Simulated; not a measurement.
# TlBr under a change: 1 layer

The parent structure is TlBr in the CsCl type structure (space group Pm-3m, No. 221; a = 3.915 Å). Axes: x, y, z lie along the cube axes.

Now apply this change: a free-standing slab of 1 layer (2 atoms, 2 a layer) is cut normal to [110], with 15 Å of vacuum and the in-plane cell held at bulk; forces were under the threshold from the start, so the atoms kept their bulk positions.

Calculations: PBEsol (PAW, without spin-orbit coupling), earlier PAW set. k-mesh 9×6×1 (Γ-centred); smearing 0.05 eV (Fermi–Dirac), for the changed cell.

```tsv
quantity	base	changed	shift
layer's space group (with vacuum)	–	Pmmm (No. 47)	–
band gap	1.59 eV	1.38 eV	-0.21 eV
gap character	–	indirect, Y → X	–
smallest direct gap	1.59 eV	2.09 eV	+0.494 eV
```

Cost of the whole job for the changed cell (relaxation, final SCF and bands): roughly 21 core-seconds.

Spin-orbit coupling, missing from the scalar runs, can matter with Tl. No phonon test of stability was made. Labels are those of the standard path for the cell's own space group.
